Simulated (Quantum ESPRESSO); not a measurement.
Output of a Quantum ESPRESSO run (abridged):

```
     G-vector sticks info
     --------------------
     sticks:   dense  smooth     PW     G-vecs:    dense   smooth      PW
     Sum        1015     511    151                91053    32321    5363

     bravais-lattice index     =            4
     lattice parameter (alat)  =       6.0574  a.u.
     unit-cell volume          =     674.0739 (a.u.)^3
     number of atoms/cell      =            8
     number of atomic types    =            3
     number of electrons       =        68.00
     number of Kohn-Sham states=           41
     kinetic-energy cutoff     =      50.0000  Ry
     charge density cutoff     =     400.0000  Ry
     scf convergence threshold =      1.0E-11
     mixing beta               =       0.7000
     number of iterations used =            8  plain     mixing
     Exchange-correlation= SLA  PW   PSX  PSC
                           (   1   4  10   8   0   0   0)

     crystal axes: (cart. coord. in units of alat)
               a(1) = (   1.000000   0.000000   0.000000 )
               a(2) = (  -0.500000   0.866025   0.000000 )
               a(3) = (   0.000000   0.000000   3.502042 )

     reciprocal axes: (cart. coord. in units 2 pi/alat)
               b(1) = (  1.000000  0.577350 -0.000000 )
               b(2) = (  0.000000  1.154701  0.000000 )
               b(3) = (  0.000000 -0.000000  0.285548 )

     ./ti_pbesol_v1.4.uspp.F.UPF
     Pseudo is Ultrasoft + core correction, Zval = 12.0
     Using radial grid of  851 points,  6 beta functions with:
     Q(r) pseudized with  6 coefficients,  rinner =    1.000   1.000   1.000
                                                       1.000   1.000

     ./c_pbesol_v1.2.uspp.F.UPF
     Pseudo is Ultrasoft + core correction, Zval =  4.0
     Using radial grid of  721 points,  4 beta functions with:
     Q(r) pseudized with  8 coefficients,  rinner =    1.100   1.100   1.100

     ./s_pbesol_v1.4.uspp.F.UPF
     Pseudo is Ultrasoft + core correction, Zval =  6.0
     Using radial grid of  907 points,  6 beta functions with:
     Q(r) pseudized with  8 coefficients,  rinner =    1.300   1.300   1.300
                                                       1.300   1.300

     atomic species   valence    mass     pseudopotential
     Ti               12.00    47.86700     Ti( 1.00)
     C                 4.00    12.01100     C ( 1.00)
     S                 6.00    32.06000     S ( 1.00)

     24 Sym. Ops., with inversion, found (12 have fractional translation)

   Cartesian axes

     site n.     atom                  positions (alat units)
         1        Ti     tau(   1) = (  -0.0000000   0.5773503   1.4037584  )
         2        Ti     tau(   2) = (   0.5000000   0.2886751   2.0982833  )
         3        Ti     tau(   3) = (   0.5000000   0.2886751   3.1547793  )
         4        Ti     tau(   4) = (  -0.0000000   0.5773503   0.3472625  )
         5        C      tau(   5) = (   0.0000000   0.0000000   1.7510209  )
         6        C      tau(   6) = (   0.0000000   0.0000000   0.0000000  )
         7        S      tau(   7) = (   0.5000000   0.2886751   0.8755104  )
         8        S      tau(   8) = (  -0.0000000   0.5773503   2.6265313  )

     number of k points=    14  Methfessel-Paxton smearing, width (Ry)=  0.0037
                       cart. coord. in units 2pi/alat
        k(    1) = (   0.0000000   0.0000000   0.0000000), wk =   0.0277778
        k(    2) = (   0.0000000   0.0000000  -0.1427739), wk =   0.0277778
        k(    3) = (   0.0000000   0.1924501   0.0000000), wk =   0.1666667
   [... 11 lines left out ...]

     Dense  grid:    91053 G-vectors     FFT dimensions: (  40,  40, 144)

     Smooth grid:    32321 G-vectors     FFT dimensions: (  27,  27,  96)

     Initial potential from superposition of free atoms

     starting charge      63.9997, renormalised to      68.0000

     negative rho (up, down):  5.420E-03 0.000E+00

     Self-consistent Calculation

     iteration #  1     ecut=    50.00 Ry     beta= 0.70
     Davidson diagonalization with overlap
     ethr =  1.00E-02,  avg # of iterations =  3.4
     Minimization algorithm failed to find Fermi energy: reverting to bisection
     Possible cause: smearing is larger than the electronic band-gap.

     negative rho (up, down):  6.823E-03 0.000E+00

     total energy              =    -546.46300213 Ry
     estimated scf accuracy    <       3.31469417 Ry

     iteration #  2     ecut=    50.00 Ry     beta= 0.70
     Davidson diagonalization with overlap
     ethr =  4.87E-03,  avg # of iterations =  5.3

     negative rho (up, down):  3.014E-03 0.000E+00

     total energy              =    -546.18474231 Ry
     estimated scf accuracy    <      12.99829612 Ry

     iteration #  3     ecut=    50.00 Ry     beta= 0.70
     Davidson diagonalization with overlap
     ethr =  4.87E-03,  avg # of iterations =  4.6

     negative rho (up, down):  2.957E-03 0.000E+00

     total energy              =    -548.35402593 Ry
     estimated scf accuracy    <       0.03666752 Ry

   [... 13 blocks of this kind left out ...]

     iteration # 17     ecut=    50.00 Ry     beta= 0.70
     Davidson diagonalization with overlap
     ethr =  1.00E-13,  avg # of iterations =  6.1

     negative rho (up, down):  2.938E-03 0.000E+00

     total energy              =    -548.36989808 Ry
     estimated scf accuracy    <          1.9E-10 Ry

     iteration # 18     ecut=    50.00 Ry     beta= 0.70
     Davidson diagonalization with overlap
     ethr =  1.00E-13,  avg # of iterations =  4.4

     negative rho (up, down):  2.938E-03 0.000E+00

     End of self-consistent calculation

          k = 0.0000 0.0000 0.0000 (  4007 PWs)   bands (ev):

   -42.7235 -42.7195 -42.6537 -42.6496 -19.3496 -19.2868 -19.0100 -18.9727
   -18.9727 -18.9680 -18.9680 -18.9435 -18.9122 -18.9122 -18.9074 -18.9074
    -1.0430  -0.8490   2.7111   3.4266   7.0937   9.4332   9.5776  10.5738
    10.5738  11.1755  11.1755  11.9446  11.9446  12.4479  13.6588  13.6588
    13.9868  14.1031  14.1031  14.2941  14.2941  15.1087  15.1087  15.2464
    15.7040

          k = 0.0000 0.0000-0.1428 (  4020 PWs)   bands (ev):

   -42.7216 -42.7216 -42.6516 -42.6516 -19.3212 -19.3212 -18.9737 -18.9737
   -18.9704 -18.9704 -18.9704 -18.9704 -18.9097 -18.9097 -18.9097 -18.9097
    -0.9505  -0.9505   3.0441   3.0441   7.8728   7.8728  10.7850  10.7850
    10.7850  10.7850  11.2984  11.2984  12.7174  12.7174  12.7174  12.7174
    14.2313  14.2313  14.2313  14.2313  14.6882  14.6882  16.0105  16.0105
    16.0106

   [... 12 blocks of this kind left out ...]

     the Fermi energy is    14.1283 ev

!    total energy              =    -548.36989808 Ry
     estimated scf accuracy    <          1.6E-12 Ry
     smearing contrib. (-TS)   =      -0.00005321 Ry
     internal energy E=F+TS    =    -548.36984487 Ry

     The total energy is F=E-TS. E is the sum of the following terms:
     one-electron contribution =    -154.12278104 Ry
     hartree contribution      =     109.14600441 Ry
     xc contribution           =     -95.88190460 Ry
     ewald contribution        =    -407.51116364 Ry

     convergence has been achieved in  18 iterations

     negative rho (up, down):  2.938E-03 0.000E+00

     Forces acting on atoms (cartesian axes, Ry/au):

     atom    1 type  1   force =    -0.00000000   -0.00000000    0.00173745
     atom    2 type  1   force =    -0.00000000   -0.00000000   -0.00173745
     atom    3 type  1   force =    -0.00000000   -0.00000000    0.00173745
     atom    4 type  1   force =    -0.00000000    0.00000000   -0.00173745
     atom    5 type  2   force =     0.00000000   -0.00000000    0.00000000
     atom    6 type  2   force =     0.00000000   -0.00000000    0.00000000
     atom    7 type  3   force =     0.00000000    0.00000000    0.00000000
     atom    8 type  3   force =     0.00000000    0.00000000   -0.00000000

     Total force =     0.003475     Total SCF correction =     0.000002

     negative rho (up, down):  2.938E-03 0.000E+00
          total   stress  (Ry/bohr**3)                   (kbar)     P=      -59.54
  -0.00043150   0.00000000   0.00000000          -63.48        0.00        0.00
   0.00000000  -0.00043150   0.00000000            0.00      -63.48        0.00
   0.00000000   0.00000000  -0.00035126            0.00        0.00      -51.67

   JOB DONE.
```

Task: Reconstruct the input of this run.

Result: Other spellings and defaults could give the same log, and not every line can be read from it. The input that was run (DFT, PBEsol, plane waves, GBRV 1.5 ultrasoft (PBESOL) pseudopotentials):

```fortran
&CONTROL
    calculation = 'scf',
    prefix = 'ti2cs',
    outdir = './tmp',
    pseudo_dir = './',
    tprnfor = .true.,
    tstress = .true.,
/
&SYSTEM
    ibrav = 4,
    celldm(1) = 6.0573850189,
    celldm(3) = 3.502041727926,
    nat = 8,
    ntyp = 3,
    ecutwfc = 50,
    ecutrho = 400,
    occupations = 'smearing',
    smearing = 'methfessel-paxton',
    degauss = 0.0036749,
/
&ELECTRONS
    conv_thr = 1.0e-11,
/
ATOMIC_SPECIES
Ti    47.8670  ti_pbesol_v1.4.uspp.F.UPF
C     12.0110  c_pbesol_v1.2.uspp.F.UPF
S     32.0600  s_pbesol_v1.4.uspp.F.UPF
ATOMIC_POSITIONS {crystal}
Ti    0.3333333333    0.6666666667    0.4008400000
Ti    0.6666666667    0.3333333333    0.5991600000
Ti    0.6666666667    0.3333333333    0.9008400000
Ti    0.3333333333    0.6666666667    0.0991600000
C     0.0000000000    0.0000000000    0.5000000000
C     0.0000000000    0.0000000000    0.0000000000
S     0.6666666667    0.3333333333    0.2500000000
S     0.3333333333    0.6666666667    0.7500000000
K_POINTS {automatic}
6 6 2  0 0 0
```

The starting cell comes from a database of computed structures (which also holds hypothetical and non-ambient phases and stackings), without a prior relaxation at this level. Spin polarisation is off, so a magnetic state, if there is one, cannot be reached. With a pressure of about -6 GPa the cell is away from its equilibrium volume at this level.
